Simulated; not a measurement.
## Point defects in BaTiO3

Start from a 15-atom supercell of BaTiO$_{3}$ in the cubic perovskite structure (space group Pm-3m, No. 221) at its relaxed geometry.

```
BaTiO3
1.0
    4.01924    -4.01924    -4.01924
    0.00000     4.01924    -4.01924
    4.01924     0.00000     4.01924
Ba Ti O
3 3 9
Direct
  0.00000   0.00000   0.00000
  0.66667   0.66667   0.33333
  0.33333   0.33333   0.66667
  0.83333   0.33333   0.66667
  0.50000   0.00000   0.00000
  0.16667   0.66667   0.33333
  0.66667   0.16667   0.33333
  0.33333   0.83333   0.66667
  0.00000   0.50000   0.00000
  0.00000   0.50000   0.50000
  0.66667   0.16667   0.83333
  0.33333   0.83333   0.16667
  0.00000   0.00000   0.50000
  0.66667   0.66667   0.83333
  0.33333   0.33333   0.16667
```

One neutral defect a cell, atoms relaxed at fixed cell.

The values are results of PBE, no SOC, not measurements.

| case | pressure | largest displacement of a host atom from its site in the perfect cell |
|---|---|---|
| perfect supercell | 0.0 GPa | – |
| Ti vacancy, symmetric start | 7.7 GPa | 0.16 Å |
| Ba vacancy | -1.3 GPa | 0.18 Å |
| Ti on a O site (antisite), symmetric start | 12.1 GPa | 0.24 Å |
| Ti interstitial (started 1.74 Å from the nearest host atom) | 13.9 GPa | 0.47 Å |
| O on a Ba site (antisite), symmetric start | -3.8 GPa | 0.10 Å |

The magnetic state is the one reached from the starting moments; the real material's order can differ, and small cells can't hold many antiferromagnetic ones. The cell is small, so the values are those of an ordered compound at a high defect concentration; dilute-limit values will differ. The mesh was chosen for an insulator and is coarse for the gapless case. Defects with a symmetric start kept the site's symmetry and may sit on a saddle; the others started slightly shaken. No Hubbard U is applied, and correlation can decide whether such a compound is a metal. Spin-polarised in the final run: Ti vacancy, Ba vacancy, Ti on a O site (antisite), Ti interstitial (started 1.74 Å from the nearest host atom) and O on a Ba site (antisite); the other runs are not. Many cubic perovskites are stable only at high temperature; the perfect cell was held cubic, without tilts or polar distortions. Cubic BaTiO3 is itself unstable to polar shifts of Ti against O, and the cell with the Ba vacancy, started shaken, relaxed to a polar structure (Cm), so its displacement and pressure include this distortion of the host and not only the response to the vacancy. This is not the structure that BaTiO3 has at room temperature and ambient pressure.
